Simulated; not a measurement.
Effective masses and thermopower of CsSnBr₃ (Pm-3m)

Input:

```
CsSnBr3
1.0
    5.82887     0.00000     0.00000
    0.00000     5.82887     0.00000
    0.00000     0.00000     5.82887
Cs Sn Br
1 1 3
Direct
  0.00000   0.00000   0.00000
  0.50000   0.50000   0.50000
  0.50000   0.00000   0.50000
  0.00000   0.50000   0.50000
  0.50000   0.50000   0.00000
```

These are r2SCAN with spin-orbit coupling, rigid bands (plane waves, PAW) values and carry that method's errors. Cell: cell and atoms relaxed with r2SCAN.

```yaml
band_gap: 0.29 eV
electron conductivity mass (300 K, dilute): 0.127 mₑ
effective density of states N_c (300 K): 7.5e17 cm⁻³
density_of_states_mass_electrons: 0.096 mₑ
Seebeck coefficient, n-type 1e19 cm⁻³, 300 K: -100 μV/K
```

Rigid bands; masses and Seebeck coefficients take one relaxation time τ for all states and one kind of carrier; polarons and phonon drag are left out.

CsSnBr3 (Pm-3m): a high-temperature phase held by its symmetry.
